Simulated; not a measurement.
Take LiNbO3 (space group R-3c, No. 167; a = 5.1847 Å, c = 13.6890 Å (hexagonal axes)) as the base. This is the paraelectric high-temperature phase, kept in all runs by symmetry; the ground state is the ferroelectric R3c phase. Axes: x lies along a and z along c of the hexagonal cell.

The values are results of plane-wave PAW DFT at the r2SCAN level (unnamed code 500 eV), spin-orbit coupling left out, not measurements.

Strains are applied to the cell and any free atomic positions relax; under biaxial strain the out-of-plane vector relaxes too; under stress the whole cell relaxes.

One change was made to it. Results:

```csv
quantity,base,after
band gap,2.97 eV,3.03 eV
smallest direct gap,3.09 eV,3.18 eV
shortest interatomic distance,1.962 Å,1.865 Å
```

Q: Which change produced these results?
A. biaxial strain −3.12 %, plane normal [001], relaxed out of plane
B. biaxial strain +1.32 %, plane normal [001], relaxed out of plane
C. biaxial strain +0.76 %, plane normal [001], relaxed out of plane
D. isotropic strain −0.64 %
E. uniaxial stress, 8 GPa compression along z

A: A, biaxial strain −3.12 %, plane normal [001], relaxed out of plane. For comparison, the smallest direct gap in the other runs: uniaxial stress, 8 GPa compression along z gives 3.03 eV; biaxial strain +0.76 %, plane normal [001], relaxed out of plane gives 3.06 eV; isotropic strain −0.64 % gives 3.13 eV; biaxial strain +1.32 %, plane normal [001], relaxed out of plane gives 3.04 eV.

Stability under load was not tested beyond the relaxation.
